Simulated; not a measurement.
A structure of (Fe,Ru)Si2 alloy cell FeRu3Si8 (beta-FeSi2 type start) off equilibrium:

```xyz
24
Lattice="5.0726 -4.0262 -0.0015 5.0729 4.0266 0.0013 -0.0002 0.0028 8.1376" Properties=species:S:1:pos:R:3 pbc="T T T"
Ru     5.0751    -2.5127     2.5861
Fe     5.0765     2.4531     5.6199
Ru     5.0581    -1.5094     6.6576
Ru     5.0543     1.5352     1.4613
Fe     7.3133    -0.0003    -0.0279
Ru     2.9429    -0.0010    -0.0301
Ru     7.9962     0.0190     4.0650
Ru     2.1107     0.0248     4.0813
Si     6.3893     0.4473     6.0137
Si     3.7878    -0.4167     2.2439
Si     8.8112    -0.3696     1.7646
Si     1.2065     0.3039     6.2982
Si     6.3891    -0.3866     2.1105
Si     3.8062     0.5043     5.8842
Si     8.8812     0.2989     6.3135
Si     1.2936    -0.4221     1.8080
Si     6.3421    -1.7648     4.5383
Si     3.8771     1.8164     3.7357
Si     3.7483    -2.3276     0.4242
Si     6.3412     2.1572     7.6664
Si     6.2664     1.8154     3.7240
Si     3.8019    -1.7787     4.5279
Si     3.7818     2.2933     7.6281
Si     6.3928    -2.1441     0.4165
```

Computed with PBE (plane waves to 420 eV, PAW). Spin–orbit coupling is left out; the runs are not spin-polarised. Its k-point mesh 4×4×3, Fermi–Dirac width 0.01 eV.

Question: What forces act on the atoms (eV/Å, in the order given), and what is the pressure?

Answer: 
```
atom      Fx      Fy      Fz
----  ------  ------  ------
Ru1    0.117   0.377  -0.595
Fe2    0.094   0.565  -0.325
Ru3    0.182  -0.111  -0.225
Ru4    0.144  -0.042   0.328
Fe5   -0.583  -0.086  -0.064
Ru6   -1.148  -0.020   0.196
Ru7   -0.771  -0.050   0.266
Ru8    1.036  -0.272   0.094
Si9   -0.117  -0.632  -0.985
Si10  -0.158   0.010  -0.101
Si11   0.484  -0.382   0.467
Si12   0.843   0.580   0.291
Si13  -0.167   0.018   0.909
Si14  -0.309  -0.881   0.237
Si15  -0.248   0.759  -0.149
Si16   0.006   0.196   0.007
Si17   0.322   0.082  -0.037
Si18  -1.380  -0.045  -0.765
Si19   0.108   0.976  -0.082
Si20   0.685   0.726   0.393
Si21   1.300  -0.235  -0.540
Si22  -0.444   0.130   0.028
Si23  -0.289  -0.771   0.650
Si24   0.293  -0.893  -0.002
```

Pressure: -0.51 GPa.
